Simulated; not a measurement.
The reference is TiC in the rock salt structure (space group Fm-3m, No. 225; a = 4.333 Å; relaxed with 0.1 eV smearing). Axes: x, y, z lie along the cube axes.

Calculations: PBE (plane waves to 420 eV, PAW, no spin-orbit coupling).

Perturbation: biaxial strain +4.00 %, plane normal [001], relaxed out of plane (Cartesian); in-plane vectors clamped, the third vector and the atoms free.

Task: Predict the new in-plane stress.

Result: The mean in-plane stress (compression positive) is -18.3 GPa.

Task: Estimate the effect on the energy relative to the base.

Result: The energy rises by 51 meV/atom.

No phonon test of stability was made. The final runs are not spin-polarised.

The program is a first-principles code.
